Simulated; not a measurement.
Base system: ZrSe$_{2}$ in the CdI2 type structure (space group P-3m1, No. 164; a = 3.7351 Å, c = 6.0315 Å; layered, stacked along the Cartesian z axis). Axes: x lies along a and z along c of the hexagonal cell.

Computed with an electronic-structure code, PBE-D3(BJ), PAW, cutoff 420 eV, no SOC.

For the base:

| Quantity | Result |
|---|---|
| Shortest interatomic distance | 2.684 Å |
| Pressure | 0.0 GPa |
| Band gap | zero |

One thing is altered: tensor shear ε_xz = +0.86 % (engineering shear γ = 0.0172), atoms relaxed at fixed cell.

Question: Predict the new energy relative to the base.

Answer: The energy increases by 0.3 meV/atom.

Question: Predict the new shortest interatomic distance.

Answer: The shortest interatomic distance hardly moves (2.684 Å against 2.683 Å).

Question: How does this affect the largest internal atomic displacement?

Answer: The largest internal atomic displacement amounts to 0.026 Å.

Question: How does this affect the pressure?

Answer: The pressure (mean of the normal stresses, compression positive) is still 0.0 GPa.

Question: Estimate the effect on the band gap.

Answer: The band gap stays zero.

The cells carry an imposed strain or load. No phonon test of stability was made. The final runs are not spin-polarised. Gaps under 0.05 eV, about the width of the smearing, are given as zero. A zero or small gap of ZrSe2 can be the functional's error rather than a property of the material.
